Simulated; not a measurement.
What biaxial strain −1.00 %, plane normal [001], relaxed out of plane does to MgSe

The reference is MgSe in the rock salt structure (space group Fm-3m, No. 225; a = 5.472 Å). Axes: x, y, z lie along the cube axes.

Modification: compressive biaxial strain of 1.00 % in the plane normal to [001], as in epitaxy on a mismatched substrate; the out-of-plane cell vector and the atoms relax.

Computed with r2SCAN (plane waves to 500 eV, PAW, spin-orbit coupling left out). Γ-centred 10×10×10 mesh, Fermi–Dirac width 0.05 eV.

* **Space group**: I4/mmm (No. 139) (base Fm-3m (No. 225))
* **Shortest interatomic distance**: 2.709 Å (base 2.736 Å)
* **Energy relative to the base (free energy F)**: +1.8 meV/atom
* **Pressure (mean of the normal stresses, compression positive)**: 0.99 GPa (base -0.01 GPa)
* **Band gap**: 2.43 eV (base 2.48 eV)
* **Gap character**: indirect, Γ → X
* **Smallest direct gap**: 3.49 eV (base 3.44 eV)
* **Electron mass**: 0.48 mₑ along k, 0.25 mₑ across (at X) (base 0.48 mₑ along k, 0.25 mₑ across (at X))
* **Valence-band top at Γ (three highest levels, from the VBM)**: 0.00, -0.08, -0.08 eV (base 0.00, 0.00, 0.00 eV)
* **Valley order (the lowest conduction-band minima on the path, energy above the VBM, named in the base's zone)**: X along [100] 2.43 eV; X along [001] 2.51 eV; Γ 3.49 eV (base X along ⟨100⟩ 2.48 eV; Γ 3.44 eV)
* **Out-of-plane strain**: +0.60 %
* **Ratio −ε⊥/ε∥**: 0.60
* **Mean in-plane stress (compression positive)**: +1.5 GPa

Effective masses come from finite differences of ±0.01 Å⁻¹. Along k means along the line from Γ to the band edge. Stability against distortions was not tested. k-point labels follow each cell's own Brillouin zone.

The program is a quantum-chemistry and plane-wave code.
